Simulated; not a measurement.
Base system: GaP in the zinc blende structure (space group F-43m, No. 216; a = 5.506 Å).

One thing is altered: hydrostatic tension (pressure −1 GPa).

Levels (PAW): PBE (420 eV, without spin-orbit coupling); r2SCAN (500 eV, scalar-relativistic without spin-orbit coupling); HSE06 (420 eV, scalar-relativistic without spin-orbit coupling); PBE+SOC (420 eV, noncollinear with spin-orbit coupling).

One geometry, relaxed with PBE, under each level:

Notes on the quantities. hole mass: degenerate bands, along [100].

The valence-band top lists the three highest levels at Γ (Kramers pairs under SOC), from the VBM.

| level | band gap | lowest conduction level above the VBM at special points | valence-band top at Γ | electron mass | hole mass | pressure |
|---|---|---|---|---|---|---|
| PBE | 1.47 eV | Γ 1.47 eV; L 1.54 eV; X 1.74 eV; K 2.23 eV | 0.00, 0.00, 0.00 eV | 0.095 mₑ (at Γ) | 0.092, 0.40, 0.40 mₑ (at Γ) | -0.99 GPa |
| r2SCAN | 1.90 eV | Γ 1.98 eV; L 1.90 eV; X 1.99 eV; K 2.50 eV | – | 1.7 mₑ along k, 0.14 mₑ across (at L) | 0.11, 0.39, 0.39 mₑ (at Γ) | -3.45 GPa |
| HSE06 | 2.36 eV | Γ 2.41 eV; L 2.36 eV; X 2.38 eV | – | – | – | – |
| PBE+SOC | 1.44 eV | Γ 1.44 eV; L 1.52 eV; X 1.72 eV; K 2.20 eV | 0.00, 0.00, -0.08 eV | 0.095 mₑ (at Γ) | 0.12, 0.39 mₑ (at Γ) | -1.00 GPa |

The HSE06 gap is read on a 6×6×6 mesh, which can miss a conduction minimum between Γ and X, close to X; with L and X nearly level, the true minimum may lie there and the gap be slightly smaller. Single points use the geometry relaxed with PBE. Their cutoffs differ, which shifts pressures a little. Differences between runs with and without spin-orbit coupling are approximate. Load acts through the strain it causes; cell and atoms are relaxed under it. Masses are band curvatures over ±0.01 Å⁻¹ around the edge. Along k means along the line from Γ to the band edge. No phonon test of stability was made.
